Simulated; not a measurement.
## A computed series for GaP: response to strain

Start from GaP in the zinc blende structure (space group F-43m, No. 216; a = 5.506 Å). Axes: x, y, z lie along the cube axes.

Strains are applied to the cell and any free atomic positions relax.

The values are results of PBE, PAW, 420 eV (no spin-orbit coupling), not measurements.

Notes on the quantities. energy relative to the base: free energy F; pressure: mean of the normal stresses, compression positive.

```json
[
 {"change": "base", "volume per atom": "20.86 Å³", "band gap": "1.58 eV", "electron mass": "0.10 mₑ (at Γ)", "energy relative to the base": "0 meV/atom", "pressure": "0.01 GPa"},
 {"change": "uniaxial strain ε_zz = −3.00 %", "volume per atom": "20.24 Å³", "band gap": "[?]", "electron mass": "0.96 mₑ along k, 0.23 mₑ across (off the special points)", "energy relative to the base": "+7.5 meV/atom", "pressure": "2.49 GPa"},
 {"change": "uniaxial strain ε_zz = −2.50 %", "volume per atom": "20.34 Å³", "band gap": "1.37 eV", "electron mass": "0.97 mₑ along k, 0.23 mₑ across (off the special points)", "energy relative to the base": "+5.2 meV/atom", "pressure": "2.05 GPa"},
 {"change": "uniaxial strain ε_zz = −1.50 %", "volume per atom": "20.55 Å³", "band gap": "1.48 eV", "electron mass": "0.99 mₑ along k, 0.23 mₑ across (off the special points)", "energy relative to the base": "+1.9 meV/atom", "pressure": "1.20 GPa"},
 {"change": "uniaxial strain ε_zz = +0.50 %", "volume per atom": "20.97 Å³", "band gap": "1.53 eV", "electron mass": "0.098 mₑ (at Γ)", "energy relative to the base": "+0.2 meV/atom", "pressure": "[?]"},
 {"change": "uniaxial strain ε_zz = +1.00 %", "volume per atom": "21.07 Å³", "band gap": "1.48 eV", "electron mass": "0.096 mₑ (at Γ)", "energy relative to the base": "[?]", "pressure": "-0.74 GPa"},
 {"change": "uniaxial strain ε_zz = +1.50 %", "volume per atom": "21.18 Å³", "band gap": "1.43 eV", "electron mass": "0.094 mₑ (at Γ)", "energy relative to the base": "+1.8 meV/atom", "pressure": "-1.10 GPa"},
 {"change": "uniaxial strain ε_zz = +2.00 %", "volume per atom": "21.28 Å³", "band gap": "1.38 eV", "electron mass": "0.092 mₑ (at Γ)", "energy relative to the base": "+3.2 meV/atom", "pressure": "-1.45 GPa"},
 {"change": "uniaxial strain ε_zz = +2.50 %", "volume per atom": "21.39 Å³", "band gap": "1.33 eV", "electron mass": "[?]", "energy relative to the base": "+5.0 meV/atom", "pressure": "-1.79 GPa"},
 {"change": "uniaxial strain ε_zz = +3.00 %", "volume per atom": "21.49 Å³", "band gap": "1.28 eV", "electron mass": "0.087 mₑ (at Γ)", "energy relative to the base": "+7.1 meV/atom", "pressure": "-2.13 GPa"}
]
```

Task: Fill in the withheld entries from the trend.

Result: 
- uniaxial strain ε_zz = −3.00 %, band gap: 1.31 eV
- uniaxial strain ε_zz = +0.50 %, pressure: -0.37 GPa
- uniaxial strain ε_zz = +1.00 %, energy relative to the base: +0.8 meV/atom
- uniaxial strain ε_zz = +2.50 %, electron mass: 0.089 mₑ (at Γ)

Masses are band curvatures over ±0.01 Å⁻¹ around the edge. Along k means along the line from Γ to the band edge. Whether these cells are dynamically stable was not tested. k-point labels follow each cell's own Brillouin zone.
